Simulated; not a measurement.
Amorphous zirconia (Zr24O48), 72 atoms at 5.43 g/cm³, one PBE-relaxed geometry, zone centre. Methods: PBE, scalar-relativistic without spin-orbit coupling; r2SCAN, scalar-relativistic without spin-orbit coupling; HSE06, scalar-relativistic without spin-orbit coupling. Plane waves to 420 eV (r2SCAN 500 eV); exact exchange is cut at the cell's faces. At PBE the levels at the filled edge of the gap are localised (band-tail or defect states). All rungs ran without spin polarisation.

The cell was made by melting and quenching with the CHGNet potential and then relaxed with DFT. O atoms were pushed apart under 1.9 Å during the dynamics, to hinder bonds among them. The hot cell started wider than the set density and was brought back towards it in steps. It is the lowest in DFT energy of 2 quenches. It is a model cell: composition and starting density were chosen by hand, and all elements were melted together. No dispersion term was used. Its density started from a set value of 5.24 and ended at 5.43 g/cm³. The quench (nominally 73 K/ps over its main leg) was far faster than any real one, so the model tends to hold more defects than a real film. One small periodic cell is one sample of the glass; other quenches scatter about these values. Volume and shape were free in the relaxation.

The relaxation ran on the zone centre alone. At PBE the level gap is 3.51 eV on a 2×2×2 Γ-centred mesh, and the spacing at the zone centre alone 3.58 eV.

Task: What zone-centre spacing does r2SCAN give, roughly?

Result: 4.04 eV (+0.46 eV against PBE).

Task: What zone-centre spacing does HSE06 give, roughly?

Result: 5.11 eV (+1.54 eV against PBE).

The highest filled and the lowest empty state spread over these numbers of atoms (participation numbers): PBE: 12.3 and 21.6; r2SCAN: 12.3 and 19.1; HSE06: 12.1 and 20.0.
